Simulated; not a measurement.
The reference is AlN in the zinc blende structure (space group F-43m, No. 216; a = 4.378 Å). Axes: x, y, z lie along the cube axes.

The values are results of PBEsol, no SOC, not measurements.

For the base:

| Item | Result |
|---|---|
| Valley order | X along ⟨100⟩ 3.19 eV; Γ 4.06 eV |
| Smallest direct gap | 4.06 eV |

Perturbation: tensile biaxial strain of 2.35 % in the plane normal to [111], as in epitaxy on a mismatched substrate; the out-of-plane cell vector and the atoms relax.

Q: Estimate the effect on the out-of-plane strain, energy relative to the base, valley order, in-plane stress and smallest direct gap.

A: The out-of-plane strain comes out as -0.85 %; the energy rises by 17 meV/atom; the valley order (the lowest conduction-band minima on the path, energy above the VBM, named in the base's zone) goes from X along ⟨100⟩ 3.19 eV; Γ 4.06 eV to X along ⟨100⟩ 2.99 eV (the three X valleys stay equivalent under this strain); Γ 3.54 eV; the mean in-plane stress (compression positive) comes out as -10.5 GPa; the smallest direct gap shrinks by 0.52 eV (4.06 eV → 3.54 eV).

Whether these cells are dynamically stable was not tested. This is not the structure that AlN has at room temperature and ambient pressure.
